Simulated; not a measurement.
CoP2: pressure 7.5 GPa

The parent structure is CoP₂ (space group P2_1/c, No. 14; a = 5.475 Å, b = 5.484 Å, c = 5.555 Å, α = 90.00°, β = 114.55°, γ = 90.00°; non-magnetic; a cell from a computed database, its experimental status unchecked).

It is then changed as follows: a hydrostatic pressure of 7.5 GPa.

The values are results of PBEsol/PAW, no spin-orbit coupling, not measurements. k-mesh 6×5×5 (Γ-centred); smearing 0.05 eV (Fermi–Dirac).

| quantity | base | changed | shift |
|---|---|---|---|
| volume per atom | 12.64 Å³ | 12.18 Å³ | -0.46 Å³ |
| density | 5.29 g/cm³ | 5.49 g/cm³ | +0.20 g/cm³ |
| shortest interatomic distance | 217.7 pm | 215.5 pm | -2.2 pm |
| enthalpy H = E + PV relative to the base's energy | – | +0.58 eV/atom | – |
| band gap | 0.52 eV | 0.52 eV | 0.00 eV |
| gap character | direct at Y₂ | direct at Y₂ | – |
| mean gap deformation potential ΔEg/Δln V | – | +0.1 eV | – |
| width of the top valence band | 0.86 eV | 0.93 eV | +0.07 eV |

Load acts through the strain it causes; cell and atoms are relaxed under it. Stability against distortions was not tested. Competing high-pressure phases were not computed. Seeded moments were not kept for the base. All final runs are without spin polarisation.
